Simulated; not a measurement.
**A short convergence ladder for Te (C2, 3 atoms in the cell)**

```yaml
crystal:
  lattice:
    - [2.21885, -3.84316, 0.00000]
    - [2.21885, 3.84316, 0.00000]
    - [0.00000, 0.00000, 5.90035]
  atoms:
    - { symbol: Te, position: [0.00000, 0.26300, 0.66667] }
    - { symbol: Te, position: [0.74827, 0.74827, 0.00000] }
    - { symbol: Te, position: [0.26300, 0.00000, 0.33333] }
```

Base method: LDA (PW92), default PAW files made with PBE (plane waves).

Base settings: basis.ecutwfc = 420 eV; kpoints.mp_grid.grid = 7 7 4; hamiltonian.xc = lda; hamiltonian.pseudopotentials = {kind: paw} (the program's default PAW files); scf.occupations.method = fermi_dirac; scf.occupations.width = 0.02 eV.

**The width of Fermi-Dirac smearing**

The mesh stays at the base's, so the ladder's end is converged at best in this setting alone.

Only quantities that move along the ladder and can be compared are tabulated.

| scf.occupations.width | free energy less the last step's (meV/atom) | pressure (GPa) | largest difference of a force vector from the last step's (eV/Å) |
|---|---|---|---|
| 1 eV | -873.23 | 4.84 | 0.871 |
| 0.5 eV | -148.72 | 1.01 | 0.322 |
| 0.2 eV | -6.36 | -0.16 | 0.036 |
| 0.1 eV | 0.00 | -0.23 | 0.000 |

Widest scf.occupations.width that holds the pressure within 1 GPa of the last step, with all finer ones: 0.2 eV; the step before is off by 1.2 GPa.

Widest scf.occupations.width that holds the free energy within 5 meV/atom: not settled: the last two steps still differ by 6.4 meV/atom, over half the tolerance, so the ladder does not show it.

Widest scf.occupations.width that holds the forces within 0.02 eV/Å: not settled: the last two steps still differ by 0.036 eV/Å, over half the tolerance, so the ladder does not show it.

On the base run: the starting cell has typed, rounded lattice constants, without a prior relaxation at this level. Its lattice was rescaled by up to half a per cent. One atom was moved a little off its site on purpose. The program's pressure includes its estimate of the finite-basis (Pulay) stress.

Keys are those of the program.
